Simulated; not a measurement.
## Worked sum: energy of the reaction between neutral defects in SiO2 (quartz, P3₁21)

This concerns the energy of the reaction between neutral defects in SiO2 (quartz, P3₁21). Reaction: cell B + 4 Ge (diamond) → cell A + 4 Si (diamond). A negative value means that the right-hand side lies lower.

A: a supercell of 72 sites of SiO2 (quartz, P3₁21) with two times Ge on a Si site (4 O at 1.75–1.76 Å); Ge on a Si site (4 O at 1.75–1.77 Å); Ge on a Si site (4 O at 1.75 Å) and more; the closest two of these centres are 3.2 Å apart, the farthest 7.4 Å; spin state with PBE: run without spin.

B: a supercell of 72 sites of SiO2 (quartz, P3₁21) with three times Ge on a Si site (4 O at 1.75 Å); Ge on a Si site (4 O at 1.75–1.76 Å); the closest two of these centres are 3.2 Å apart, the farthest 7.4 Å; spin state with PBE: run without spin.

Method: PAW, neutral cells at 0 K with nuclei at rest, on structures from PBE. The program runs with its default PAW set. Other levels take these structures. The lattices are those relaxed with PBE, so at other levels the solids can be strained, which adds to the spread. Larger cells are relaxed from a start prepared with the learned potential CHGNet, on a coarser mesh till forces fall under 0.03 eV/Å, which some starts already meet. A dispersion term (D3(BJ), or D4 for r2SCAN) was computed beside these levels and is taken off wherever the name lacks it. Space groups of crystals are read within 0.01 Å.

Total energies of the cells in eV, at zero smearing width. They compare only within one column; the weights balance every element.

```csv
cell,atoms,weight,PBE,PBE+D3(BJ)
A: SiO2:8 Ge_Si,72,+1,-71821.81154,-71831.67141
B: SiO2:4 Ge_Si,72,−1,-57199.68131,-57209.39909
Si (diamond),2,+2,-1271.61962,-1272.23499
Ge (diamond),2,−2,-8589.96473,-8590.52763
```

PBE: (-71821.81154) − (-57199.68131) + 2 × (-1271.61962) − 2 × (-8589.96473) = 14.560 eV.

PBE+D3(BJ): (-71831.67141) − (-57209.39909) + 2 × (-1272.23499) − 2 × (-8590.52763) = 14.313 eV.

What follows from the PBE value: Per mole of the reaction as written, 14.560 eV × 96.485 = 1404.8 kJ.
